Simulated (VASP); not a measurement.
**ZrN: energy against strain**

ZrN (rock salt, Fm-3m, 11.608 Å³/atom and stress up to 0.01 GPa in the relaxed cell, cube axes along x, y and z) under a strain ε along a cube axis (axis z), the other axes held. LDA in VASP (plane waves, PAW), 600 eV, 16×16×16 Γ-centred mesh, Methfessel-Paxton smearing 0.10 eV; ions are relaxed, or left where forces stay under 0.02 eV/Å, within the symmetry of each cell.

Here s stands for strain and y for E less E0.

| strain (%) | E less E0 (meV/atom) |
|---|---|
| -3.00 | ? |
| -1.50 | 5.43 |
| -1.00 | 2.43 |
| -0.50 | 0.64 |
| 0.00 | 0.00 |
| 0.50 | 0.47 |
| 1.00 | 1.97 |
| 1.50 | 4.48 |

Task: Fit y against s with a parabola, and predict the withheld value at s = -3.00.

Result: Least squares gives y = 0.002 - 0.2814·s + 2.2010·s². Residuals (row less fit): 0.054, -0.054, -0.053, -0.002, 0.058, 0.048, -0.052; standard error 0.065 (degrees of freedom: 4). Twice the quadratic coefficient over the volume, 2 × 2.2010 meV × 10⁴ × 0.1602 / 11.608 Å³, is the elastic constant C11 = about 610 GPa. At the withheld row, y = 0.002 - 0.2814 × (-3.0) + 2.2010 × (-3.0)² = 20.655 meV/atom. The calculation gives 22.61 meV/atom, 1.955 meV/atom above the prediction (8.6 % of the range of y in the table). The row lies outside the fitted rows, so this is an extrapolation. From the scatter of the fitted rows alone, a prediction at this place has a standard error of 0.250 meV/atom, so the miss is 7.8 times that.

A polynomial of degree 3 through the 12 other runs of the series gives 22.43 there, so most of the miss is curvature that the fit leaves out. In a metal these values are sensitive to mesh and smearing; energies are taken to zero smearing, stresses follow the free energy. The runs aren't spin-polarised. For ZrN: the electron count is odd and the run is not spin-polarised, which forces a metal. Rows are the converged runs of the series near zero and its far end, less any whose ions stayed unrelaxed beside relaxed ones; series whose fitted rows scatter by over a few per cent of the range, as at a crossing or softening among them, aren't shown in this form. Most that stay on the fit to the last digits aren't either.
